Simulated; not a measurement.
Functionals compared on NH3 on the 1x1 (111) surface of fcc Ag, one in a 2x2 cell, started at the site 'top Ag', in the program (plane waves, PAW). The structure was relaxed with PBE; the other rows are single points on it, each with its references at the same level. Cutoff 420 eV (500 eV for r2SCAN).

Slab: 20 atoms, 7.1 Å thick at the start under the adsorbate (thin: gaps and levels are the slab's own); k 6x6x1, smearing 0.1 eV, dipole-corrected; 8 atoms held, the rest relaxed; start symmetry kept, larger cells not searched; no spin, no spin-orbit, no U, no dispersion correction. At the end it is bonded to Ag. In PBE it is, or lies within 0.03 eV of, the lowest of the starts that converged. These notes are the PBE run's. Adsorption energies are against NH3(g). A negative adsorption energy means that the adsorbate is more stable on the surface than in its reference.

| functional | adsorption energy (eV) | work function of the top face (eV) | change of the work function (eV) | rough cost of the single point |
|---|---|---|---|---|
| PBE | -0.19 | 2.51 | -1.93 | – |
| RPBE | 0.01 | 2.42 | -1.83 | about 110 core-seconds (a rough figure) |
| r2SCAN | … | … | … | very roughly 5 core-minutes |

Task: Fill in the missing entries.

Result: 
- r2SCAN, adsorption energy (eV): -0.31
- r2SCAN, work function of the top face (eV): 2.39
- r2SCAN, change of the work function (eV): -2.02

The program is a code for electronic structure.
